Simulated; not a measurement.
# Effective masses and thermopower of a hypothetical litharge-type SnSe monolayer

Data:

```xyz
4
Lattice="5.0826 0.0000 0.0000 0.0000 5.2859 0.0000 0.0000 0.0000 18.7963" Properties=species:S:1:pos:R:3 pbc="T T T"
Sn     2.5413     0.0000    10.5487
Sn     0.0000     2.6430     8.2477
Se     0.0000     0.0000     9.3153
Se     2.5413     2.6430     9.4811
```

Computed with PBEsol, rigid bands (plane waves, PAW, scalar-relativistic). Condition of this run: uniaxial strain yy +4 %, other axes clamped. Cell: a generated layer of the litharge (α-PbO) type, not the puckered layer that SnSe is known for; cell and atoms relaxed with PBEsol, then loaded as said.

```yaml
band_gap: 1.07 eV
electron conductivity mass (300 K, dilute): 1.31 (x), 0.40 (y) mₑ
effective density of states N_c (300 K): 3.6e13 cm⁻²
Seebeck coefficient, n-type 1.9e12 cm⁻², 300 K, mean of x and y: -431 μV/K
```

Rigid bands; masses and Seebeck coefficients take one relaxation time τ for all states and one kind of carrier; polarons and phonon drag are left out. Spin-orbit coupling is left out.
